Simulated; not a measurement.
**SiSe2 under a change: Se → Ge**

Start from SiSe2 (space group Ibam, No. 72; a = 6.301 Å, b = 9.302 Å, c = 5.856 Å; made of chains).

It is then changed as follows: Ge takes the place of Se on all its sites, then cell and atoms are relaxed.

All numbers come from PBEsol (PAW, spin-orbit coupling left out). k-mesh 13×13×13 (Γ-centred); smearing 0.05 eV (Fermi–Dirac), for the changed cell.

```tsv
quantity	base	changed	shift
volume per atom	28.60 Å³	19.51 Å³	-9.09 Å³
density	3.60 g/cm³	4.92 g/cm³	+1.32 g/cm³
shortest interatomic distance	4.325 bohr	4.595 bohr	+0.270 bohr
band gap	1.65 eV	zero	–
```

Stability against distortions was not tested. As relaxed here, SiGe2 is a hypothetical phase, not in the database extracts checked. All final runs are without spin polarisation. SiGe2 changed shape or symmetry markedly on relaxing and may have left the parent's structure type. No dispersion term is included in the PBEsol runs.
